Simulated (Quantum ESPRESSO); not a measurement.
Input and output of a self-consistent single point for a sheet of TiTe2 (3 atoms in the cell) (Quantum ESPRESSO).

Method: PBE, PseudoDojo standard norm-conserving (PBE) pseudopotentials (plane waves; Quantum ESPRESSO).

```
TiTe2
1.0
    3.98894     0.00000     0.00000
   -1.99447     3.45452     0.00000
    0.00000     0.00000    17.17063
Ti Te
1 2
Direct
  0.00000   0.00000   0.50000
  0.33333   0.66667   0.59233
  0.66667   0.33333   0.40767
```

Reference input (self-consistent single point, DFT, PBE, plane waves, PseudoDojo standard norm-conserving (PBE) pseudopotentials): ecutwfc = 85 Ry; occupations = smearing; smearing = gauss; degauss = 0.0036749 Ry; potentials = {Ti: Ti.upf, Te: Te.upf}; K_POINTS = automatic 7 7 1 0 0 0; conv_thr = 1e-09 Ry; mixing_beta = 0.5. This run's input differs from it in these lines:

```diff
@@ -16,3 +16,3 @@
   smearing = 'gauss'
-  degauss = 0.0036749
+  degauss = 0.0147
 /
```

Log, with long lists cut:

```
     Self-consistent Calculation

     iteration #  1     ecut=    85.00 Ry     beta= 0.50

---- Real-time Memory Report at c_bands before calling an iterative solver
           206 MiB given to the printing process from OS
           179 MiB allocation reported by mallinfo(arena+hblkhd)
------------------

     Threshold (ethr) on eigenvalues was too large:
     Diagonalizing with lowered threshold

---- Real-time Memory Report at c_bands before calling an iterative solver
           243 MiB given to the printing process from OS
           200 MiB allocation reported by mallinfo(arena+hblkhd)
------------------

   [... lines left out ...]

---- Real-time Memory Report at c_bands before calling an iterative solver
           301 MiB given to the printing process from OS
           283 MiB allocation reported by mallinfo(arena+hblkhd)
------------------

     total energy              =    -537.99402096 Ry
     estimated scf accuracy    <          3.0E-09 Ry

     iteration # 14     ecut=    85.00 Ry     beta= 0.50

---- Real-time Memory Report at c_bands before calling an iterative solver
           301 MiB given to the printing process from OS
           283 MiB allocation reported by mallinfo(arena+hblkhd)
------------------
     End of self-consistent calculation

     the Fermi energy is     0.1715 ev

!    total energy              =    -537.99402096 Ry
     estimated scf accuracy    <          6.8E-10 Ry
     smearing contrib. (-TS)   =      -0.00139228 Ry
     internal energy E=F+TS    =    -537.99262869 Ry

     convergence has been achieved in  14 iterations

     Forces acting on atoms (cartesian axes, Ry/au):

     atom    1 type  1   force =     0.00000000   -0.00000000    0.00000000
     atom    2 type  2   force =     0.00000000    0.00000000    0.01491044
     atom    3 type  2   force =     0.00000000    0.00000000   -0.01491044

     Total force =     0.021087     Total SCF correction =     0.000114

          total   stress  (Ry/bohr**3)                   (kbar)     P=       -4.92
  -0.00007796  -0.00000000   0.00000000          -11.47       -0.00        0.00
  -0.00000000  -0.00007796  -0.00000000           -0.00      -11.47       -0.00
   0.00000000  -0.00000000   0.00005563            0.00       -0.00        8.18

   JOB DONE.
```

The run converged in 14 iterations. Against the reference run the free energy goes down by 4.0 meV/atom and the largest force hardly changes (0.390 to 0.383 eV/Å).

The starting cell was generated: these elements placed on a structure prototype, without a prior relaxation; it need not be a known phase or ordering of this composition. Its lattice was rescaled in the plane by a random factor within 2.5 % of one. Spin polarisation is off, so a magnetic state, if there is one, cannot be reached.

Cost on one core of a shared machine: roughly 70 s.
